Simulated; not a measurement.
Take Mg2Sn (space group Fm-3m, No. 225; a = 6.8176 Å; relaxed with 0.1 eV smearing) as the base. Axes: x, y, z lie along the cube axes.

Level of theory: PBE (PAW; 420 eV plane waves; spin-orbit coupling left out).

For the base:

- Shortest interatomic distance: 2.952 Å

Modification: the cell is stretched by 2.00 % along z with no lateral relaxation; the atoms relax in the strained cell.

Q: How does this affect the shortest interatomic distance and stress?

A: The shortest interatomic distance grows by 0.020 Å, from 2.952 Å to 2.972 Å; the stress (xx, yy, zz, yz, xz, xy; compression positive) comes out as (-0.5, -0.5, -1.3, 0.0, 0.0, 0.0) GPa.

Stability against distortions was not tested.
